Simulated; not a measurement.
A bare W wire along [111], 7 atoms a period, relaxed period 2.679 Å, atoms relaxed at each strain.

```tsv
strain	energy (meV a period)	axial force (nN)
-0.015	+26.8	-2.26
+0.015	+23.1	+1.83
```

Calculation: PBE (plane waves to 420 eV, PAW). Mesh 1×1×22. No spin polarisation, so a magnetic state wasn't tested. Periodic along z alone, with about 11 Å of vacuum beside it. An idealised model, cut from the bulk lattice. Symmetry and one short period hold its shape; lower forms weren't sought. Values not marked SOC lack spin–orbit coupling. Buckling under compression is shut out by symmetry and the short period. Energies are free energies at a Fermi–Dirac width of 0.05 eV, from the unstrained cell.

Largest distance between nuclei across the axis 5.0 Å.

Q: Work out the axial stiffness dF/dε in two ways, and what it means for a modulus.

A: From the forces: (+1.83 − (-2.26))/0.030 = 136 nN. From the energies: (E₊ + E₋)/(ε² c) = 0.0499 eV/(0.015² × 2.679 Å) = 82.8 eV/Å = 133 nN. The two agree to within 3 %. A modulus needs an area, which is a convention at this size: a disc as wide as the nuclei (5.0 Å) gives 693 GPa, one 2.5 Å wider 308 GPa.
